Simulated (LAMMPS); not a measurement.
Symmetric tilt boundaries about [001] in CoAl (CsCl type) at 0 K, each the lowest of many starting structures.

All values are model results, not measurements: classical force field (static), pair style meam, file MoCoNiVFeAlCr_2nn.meam; code LAMMPS.

```
rotation (°)     energy   Σ  excess volume  plane
------------  ---------  --  -------------  -----
22.6          1.14 J/m²  13         0.42 Å  (510)
28.1          1.20 J/m²  17         0.42 Å  (410)
36.9          1.07 J/m²   5         0.40 Å  (310)
53.1          1.05 J/m²   5         0.37 Å  (210)
67.4          1.20 J/m²  13         0.38 Å  (320)
```
